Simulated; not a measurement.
# TaCo3: pressure series

The reference is TaCo₃ in the Cu3Au type structure (space group Pm-3m, No. 221; non-magnetic).

```xyz
4
Lattice="3.5892 0.0000 0.0000 0.0000 3.5892 0.0000 0.0000 0.0000 3.5892" Properties=species:S:1:pos:R:3 pbc="T T T"
Ta     0.0000     0.0000     0.0000
Co     0.0000     1.7946     1.7946
Co     1.7946     0.0000     1.7946
Co     1.7946     1.7946     0.0000
```

Cell and atoms are relaxed at each pressure.

All numbers come from PBEsol (plane waves to 420 eV, PAW, scalar-relativistic without spin-orbit coupling).

```
pressure (GPa)  volume per atom (Å³/atom)
--------------  -------------------------
-2                                 11.646
-1                                 11.602
0                                  11.559
0.7                                11.530
1.5                                11.497
3                                  11.437
5                                       ?
7.5                                11.264
10                                 11.174
```

Question: Fit the third-order Birch–Murnaghan form P(V) = (3B₀/2)[(V₀/V)^(7/3) − (V₀/V)^(5/3)]·[1 + (3/4)(B₀′ − 4)((V₀/V)^(2/3) − 1)] (squares taken in P) to the rows shown and predict the withheld row.

Answer: Least squares on the printed values gives V₀ = 11.559 Å³/atom, B₀ = 274 GPa, B₀′ = 4.3; this predicts 11.358 Å³/atom, and the run gives 11.358 Å³/atom, in agreement.

Load acts through the strain it causes; cell and atoms are relaxed under it. Stability against distortions was not tested. No other phases were tried under pressure. Seeded moments were not kept for the base. The final runs are not spin-polarised.

The program is a quantum-chemistry and plane-wave code.
